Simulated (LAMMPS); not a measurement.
Size series of Si (diamond structure), shape wire, heated in steps at 2.5e+12 K/s, fast enough to overshoot.

Method: classical MD, pair style meam/spline, file Si_2.meam.spline (LAMMPS).

| atoms | melting temperature |
|---|---|
| 150 | - |
| 534 | about 1640 K (steps of 51 K) |
| 1158 | about 1850 K (steps of 51 K) |

Caution (row 150): the potential energy dips on heating as the particle rearranges, so no melting point is read from it.
